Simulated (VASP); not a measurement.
**TlCl: transverse stress against strain**

TlCl (CsCl type, Pm-3m, 29.506 Å³/atom and stress up to 0.04 GPa in the relaxed cell, cube axes along x, y and z) under an equal strain ε along x and y, with z held. PBE in VASP (plane waves, PAW), 480 eV, 8×8×8 Γ-centred mesh, Gaussian smearing 0.05 eV; ions are relaxed, or left where forces stay under 0.02 eV/Å, within the symmetry of each cell. Stress is positive for a compressed cell.

Here s stands for strain and y for stress zz.

| strain (%) | stress zz (GPa) |
|---|---|
| -1.50 | 0.51 |
| -1.00 | 0.34 |
| -0.50 | 0.19 |
| 0.00 | 0.04 |
| 0.50 | -0.09 |
| 1.00 | -0.21 |
| 1.50 | -0.32 |
| 3.00 | ? |

Question: Using a straight line, estimate the missing y at s = 3.00 from the other rows, showing the fit.

Answer: Means: s 0, y 0.066. About the means, the sum of products is -1.9350 and the sum of squares of s is 7.0000; the slope is their ratio. Least squares gives y = 0.066 - 0.2764·s. Residuals (row less fit): 0.029, -0.002, -0.014, -0.026, -0.018, 0.000, 0.029; standard error 0.024 (degrees of freedom: 5). The slope gives the elastic constant 2C12 = 27.6 ± 0.9 GPa (± standard error of the fit, which holds the terms cut off). At the withheld row, y = 0.066 - 0.2764 × 3.0 = -0.763 GPa. The calculation gives -0.59 GPa, 0.173 GPa above the prediction (15.7 % of the range of y in the table). The row lies outside the fitted rows, so this is an extrapolation. From the scatter of the fitted rows alone, a prediction at this place has a standard error of 0.037 GPa, so the miss is 4.7 times that.

A polynomial of degree 2 through the 12 other runs of the series gives -0.57 there, so most of the miss is curvature that the fit leaves out. The primitive cell can neither tilt nor turn polar against its symmetry, as such crystals can under strain. Spin-orbit coupling is left out, which can shift these values for the heavy elements here. Rows are the converged runs of the series near zero and its far end, less any whose ions stayed unrelaxed beside relaxed ones; series whose fitted rows scatter by over a few per cent of the range, as at a crossing or softening among them, aren't shown in this form. Most that stay on the fit to the last digits aren't either.
